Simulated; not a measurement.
We consider L1₂ (Cu3Au-type) Pd3Fe, described by BLYP (plane waves, PAW).

Settings: plane-wave cutoff 520 eV, 14×14×14 k mesh, Fermi–Dirac smearing 0.05 eV, spin-polarised with parallel moments, scalar-relativistic PAW data made under PBE.

Response to compression and expansion:

| V (Å³/atom) | P (GPa) | moment (μB per cell of 4 atoms) |
|---|---|---|
| 14.626 | 10.42 | 4.19 |
| 14.937 | 6.56 | 4.20 |
| 15.249 | 3.16 | 4.21 |
| 15.560 | 0.16 | 4.22 |
| 15.871 | -2.48 | 4.23 |
| 16.182 | -4.81 | 4.23 |
| 16.493 | -6.85 | 4.24 |
